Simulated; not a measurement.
This concerns the energy change on adding Cs to slab B from Cs (bcc). Reaction: cell B + Cs (bcc) → cell A. A negative value means that the right-hand side lies lower.

Cell A: a slab of Ag (fcc, Fm-3m) cut along (111), 13 atoms, hexagonal cell of 5.08 Å (22.4 Å²), symmetry P31m, 10.4 Å thick under 16 Å of vacuum, in-plane vectors held at the crystal's; planes from bottom to top: Ag3 × 4 | Cs, its two faces unlike (dipole correction applied); added, foreign or displaced atoms, above the top plane: Cs bound to 3 Ag at 3.62 Å; against B it holds Cs more, on a cell with three atoms a plane; spin state with PBE: run without spin, k-point mesh 11×11×1.
```
CELL_PARAMETERS angstrom
      5.08083     0.00000     0.00000
      2.54042     4.40013     0.00000
      0.00000     0.00000    26.54086
ATOMIC_POSITIONS crystal
  Ag 0.99982 0.00000 0.30233
  Ag 0.33333 0.00000 0.39208
  Ag 0.00110 0.33223 0.48186
  Ag 0.99610 0.00000 0.57259
  Ag 0.33333 0.33352 0.30233
  Ag 0.66667 0.33333 0.39235
  Ag 0.33333 0.66777 0.48186
  Ag 0.33333 0.33723 0.57259
  Ag 0.66685 0.66648 0.30233
  Ag 0.00000 0.66667 0.39235
  Ag 0.66557 0.00000 0.48186
  Ag 0.67056 0.66277 0.57259
  Cs 0.33333 0.00000 0.69287
```

Cell B: a slab of Ag (fcc, Fm-3m) cut along (111), 12 atoms, hexagonal cell of 5.08 Å (22.4 Å²), symmetry P-3m1, 7.1 Å thick under 16 Å of vacuum, in-plane vectors held at the crystal's; planes from bottom to top: Ag3 × 4; all atoms within 0.5 Å of the crystal's sites, so no reconstruction; spin state with PBE: run without spin, k-point mesh 11×11×1.
```yaml
crystal:
  lattice:
    - [5.08083, 0.00000, 0.00000]
    - [2.54042, 4.40013, 0.00000]
    - [0.00000, 0.00000, 23.18539]
  atoms:
    - { symbol: Ag, position: [0.00000, 0.00000, 0.34593] }
    - { symbol: Ag, position: [0.33333, 0.00000, 0.44882] }
    - { symbol: Ag, position: [0.00000, 0.33333, 0.55118] }
    - { symbol: Ag, position: [0.00000, 0.00000, 0.65407] }
    - { symbol: Ag, position: [0.33333, 0.33333, 0.34593] }
    - { symbol: Ag, position: [0.66667, 0.33333, 0.44882] }
    - { symbol: Ag, position: [0.33333, 0.66667, 0.55118] }
    - { symbol: Ag, position: [0.33333, 0.33333, 0.65407] }
    - { symbol: Ag, position: [0.66667, 0.66667, 0.34593] }
    - { symbol: Ag, position: [0.00000, 0.66667, 0.44882] }
    - { symbol: Ag, position: [0.66667, 0.00000, 0.55118] }
    - { symbol: Ag, position: [0.66667, 0.66667, 0.65407] }
```

Reference: Cs (bcc, Im-3m), 1 atom in the cell, k-point mesh 14×14×14 on the run's own vectors. Conventional cell: a = 6.1532 Å, b = 6.1532 Å, c = 6.1532 Å, α = 90.00°, β = 90.00°, γ = 90.00°.

Plane-wave PAW calculations with the program, its PAW set soft_1, cutoff 420 eV, 500 eV for r2SCAN. The structures are at rest with PBE, within the held lattices; other levels are single points on them. Neutral cells; Fermi-Dirac smearing of at most 0.10 eV in the solids, energies taken to zero width. The lattices are those relaxed with PBE, so at other levels the solids can be strained, which adds to the spread. A dispersion term (D3(BJ), or D4 for r2SCAN) was computed beside these levels and is taken off wherever the name lacks it. Nuclei at rest; no vibrational terms. Cells are local rest points, mostly with their start's symmetry. Spin-orbit coupling is left out. No correction for cell size. Cell A has symmetry P31m and got no random move, so less symmetric positions, which may lie lower, weren't tried.

Question: Estimate the value that r2SCAN returns for this input.

Answer: -0.83 eV, for cell B + Cs (bcc) → cell A.

Question: List the value at the remaining levels and say how far they part.

Answer: 
| Level | value (eV) | less r2SCAN |
|---|---|---|
| PBE | -0.70 | 0.13 |

The levels span 0.13 eV, from r2SCAN (-0.83) to PBE (-0.70).
